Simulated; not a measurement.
## PtS2: transverse stress against strain

PtS2 (1T layered, P-3m1, 16.029 Å³/atom at rest, c along z) under a strain ε along c (axis z), the other axes held. At rest c is 4.38 Å, far shorter than measured: this level binds the layers too tightly and leaves no gap, whereas real bulk PtS2 is a semiconductor, so the stresses and C13 are those of this overbound structure. PBEsol-D3(BJ) in a plane-wave DFT program (PAW, default set), 420 eV, 19×19×13 Γ-centred mesh, Fermi-Dirac smearing 0.10 eV; ions are relaxed within the symmetry of each cell. Stress is positive for a compressed cell.

Here s stands for strain and y for stress xx.

```
strain (%)  stress xx (GPa)
----------  ---------------
-3.00                     ?
-1.50                  0.78
-1.00                  0.51
-0.50                  0.25
0.00                   0.00
0.50                  -0.23
1.00                  -0.45
1.50                  -0.66
```

**Question.** Using a straight line, estimate the missing y at s = -3.00 from the other rows, showing the fit.

**Answer.** Means: s 0, y 0.029. About the means, the sum of products is -3.3600 and the sum of squares of s is 7.0000; the slope is their ratio. Least squares gives y = 0.029 - 0.4800·s. Residuals (row less fit): 0.031, 0.001, -0.019, -0.029, -0.019, 0.001, 0.031; standard error 0.026 (degrees of freedom: 5). The slope gives the elastic constant C13 = 48 ± 1.0 GPa. At the withheld row, y = 0.029 - 0.4800 × (-3.0) = 1.469 GPa. The calculation gives 1.70 GPa, 0.231 GPa above the prediction (9.8 % of the range of y in the table). The row lies outside the fitted rows, so this is an extrapolation. From the scatter of the fitted rows alone, a prediction at this place has a standard error of 0.041 GPa, so the miss is 5.6 times that.

One order more, fitted to all 13 runs of the series, follows each within 0.01, so the miss is the next term of a smooth law. This level leaves no gap over 0.05 eV at strain -3.00, -1.50, -1.00, -0.50, 0.00, 0.50, 1.00, 1.50, where the mesh may be coarse. Rows are the converged runs of the series near zero and its far end; series whose fitted rows scatter by over a few per cent of the range, as at a crossing or softening among them, aren't shown in this form. Most that stay on the fit to the last digits aren't either.
